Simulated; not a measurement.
Consider Sr in the fcc (Cu type) structure (space group Fm-3m, No. 225).

Space group Fm-3m (No. 225); a = b = c = 5.923 Å, α = β = γ = 90.00°

```csv
atom,site,symmetry,x,y,z
Sr,4a,m-3m,0.0000,0.0000,0.0000
```
(The calculation used a cell of 1 atom; values per cell refer to that cell.)

The other end (x = 1) is Ca in the fcc (Cu type) structure (space group Fm-3m, No. 225): 40.58 Å³/atom, gap zero.

The values are results of an electronic-structure code, PBEsol, PAW, cutoff 420 eV, without spin-orbit coupling, earlier PAW set, not measurements.

Base values:

| Item | Value |
|---|---|
| Volume per atom | 51.94 Å³ |

Now apply this change: a fraction x = 0.667 of the Sr sites is given to Ca, ordered in a cell of 3 atoms (starting symmetry I4/mmm) and fully relaxed.

Tabulated Pauling electronegativity and covalent radius: Sr 0.95, 1.95 Å; Ca 1.00, 1.76 Å.

Starting cell:

```
CELL_PARAMETERS angstrom
      0.00000    -2.80973    -2.80973
      0.00000    -2.80973     2.80973
     -8.42919     2.80973     0.00000
ATOMIC_POSITIONS crystal
  Ca 0.00000 0.00000 0.00000
  Sr 0.33333 0.33333 0.66667
  Ca 0.66667 0.66667 0.33333
```

What happens to the volume per atom?

The volume per atom decreases by 7.75 Å³ (51.94 Å³ → 44.19 Å³).

How does this affect the mixing energy?

The mixing energy is +0.01 eV/atom (to 0.01 eV only: unlike meshes or grids).

Each cell is one ordered arrangement of few atoms, which overstates ordering effects compared with a random alloy. Whether these cells are dynamically stable was not tested.
